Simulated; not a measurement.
Mg2Ge, response to strain

The reference is Mg2Ge in the anti-fluorite structure (space group Fm-3m, No. 225; a = 6.3644 Å).

Strains are applied to the cell and any free atomic positions relax.

Method: PBEsol/PAW, no SOC.

Notes on the quantities. energy relative to the base: free energy F.

```
variant                   volume per atom  band gap  energy relative to the base   pressure
------------------------  ---------------  --------  ---------------------------  ---------
base                             21.48 Å³   0.08 eV                   0 meV/atom    0.0 GPa
isotropic strain −3.00 %         19.61 Å³      zero                 +31 meV/atom    5.8 GPa
isotropic strain −2.50 %         19.91 Å³      zero                 +21 meV/atom    4.7 GPa
isotropic strain −2.00 %         20.22 Å³      zero                 +13 meV/atom    3.6 GPa
isotropic strain −1.50 %         20.53 Å³      zero                +7.5 meV/atom    2.6 GPa
isotropic strain +0.50 %         21.81 Å³   0.10 eV                +0.8 meV/atom  -0.76 GPa
isotropic strain +1.00 %         22.13 Å³   0.11 eV                +3.1 meV/atom  -1.47 GPa
isotropic strain +1.50 %         22.46 Å³   0.12 eV                +6.8 meV/atom  -2.14 GPa
isotropic strain +2.00 %         22.80 Å³   0.13 eV                 +12 meV/atom  -2.76 GPa
isotropic strain +2.50 %         23.13 Å³   0.15 eV                 +18 meV/atom  -3.33 GPa
```

No phonon test of stability was made. The final runs are not spin-polarised. Gaps under 0.05 eV, about the width of the smearing, are given as zero. A zero or small gap of Mg2Ge can be the functional's error rather than a property of the material.
